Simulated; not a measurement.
## (Ge)7/(CuCl)7 zinc blende (110) superlattice on Ge (the substrate's cell is 0.3 % off cubic on its mesh, so the two in-plane strains differ)

A (110) superlattice of 7 layers of Ge and 7 of CuCl (both in the zinc blende type), in-plane lattice that of Ge; the cell holds Ge14Cu7Cl7; the substrate's cell, relaxed on its own mesh, departs from cubic by 0.3 %.

All values below come from PBE (plane waves to 420 eV, PAW). Spin–orbit coupling is left out; PBE gaps are too small against experiment. Its k-point mesh 8×6×1, Fermi–Dirac width 0.01 eV.

```
Quantity                                                                                           Value
-----------------------------------------------------------------------  -------------------------------
period                                                                                           27.29 Å
in-plane lattice vector                                                                          4.078 Å
strain of bulk CuCl held on this lattice, in plane and along the normal  +6.32 and +6.02 %, then -6.94 %
PBE gap of the superlattice over the mesh and listed points off it                         under 0.05 eV
```

```xyz
28
Lattice="4.0776 0.0000 0.0000 0.0000 5.7506 0.0000 0.0000 0.0000 27.2869" Properties=species:S:1:pos:R:3 pbc="T T T"
Ge     0.0000     0.0167     0.2313
Ge     2.0388     1.4097    -0.1592
Ge     2.0388     2.6061     2.0452
Ge     0.0000     4.0547     2.0560
Ge     0.0000    -0.2310     4.1002
Ge     2.0388     1.2113     4.1043
Ge     2.0388     2.6346     6.1465
Ge     0.0000     4.0761     6.1465
Ge     0.0000    -0.2310     8.1929
Ge     2.0388     1.2113     8.1887
Ge     2.0388     2.6061    10.2478
Ge     0.0000     4.0547    10.2370
Ge     0.0000     0.0167    12.0617
Ge     2.0388     1.4097    12.4522
Cu     2.0388     2.9046    14.2197
Cl     0.0000     4.4460    14.3384
Cu     0.0000     0.2887    16.1073
Cl     2.0388     1.5564    16.2449
Cu     2.0388     3.2107    18.0298
Cl     0.0000     4.4378    17.9740
Cu     0.0000     0.3083    19.7900
Cl     2.0388     1.5393    19.7900
Cu     2.0388     3.2107    21.5501
Cl     0.0000     4.4378    21.6059
Cu     0.0000     0.2887    23.4726
Cl     2.0388     1.5564    23.3350
Cu     2.0388     2.9046    25.3602
Cl     0.0000     4.4460    25.2415
```
